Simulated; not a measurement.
# One structure in several materials: (100) film, 6 layers, bare

Level of theory: PBE (plane waves to 420 eV, PAW).

Model cells with vacuum, each cut from its own PBE crystal and relaxed in the symmetry of the start; in-plane lattice held, smallest surface cell. Spin was allowed only where a name says so.

Spin-orbit coupling is left out.

```csv
material,work function (eV)
Ca (fcc),(withheld)
Cu (fcc),(withheld)
Rh (fcc),5.07
Al (fcc),4.25
```

### Question
Fill in the missing entries.

### Answer

- Ca (fcc), work function (eV): 2.75
- Cu (fcc), work function (eV): 4.51
